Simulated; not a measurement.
Input:

```
TiC
1.0
    0.00000     2.20855     2.16652
    2.16652     0.00000     2.16652
    2.16652     2.20855     0.00000
C Ti
1 1
Direct
  0.00000   0.00000   0.00000
  0.50000   0.50000   0.50000
```

No spin polarisation.

The values are results of DFT with PBE, PAW potentials and a 420 eV plane-wave cutoff, scalar-relativistic without spin-orbit coupling, not measurements. k-mesh 23×23×23 (Γ-centred); smearing 0.1 eV (Fermi–Dirac).

Problem. Predict the stress and space group.

Solution. The stress (xx, yy, zz, yz, xz, xy; compression positive) is (-2.3, -8.8, -2.3, 0.0, 0.0, 0.0) GPa and the space group is I4/mmm (No. 139).

The cells carry an imposed strain or load. No phonon test of stability was made. All final runs are without spin polarisation. The cell was made from TiC in the rock salt structure (space group Fm-3m, No. 225) by this change: uniaxial strain ε_yy = +1.94 %.
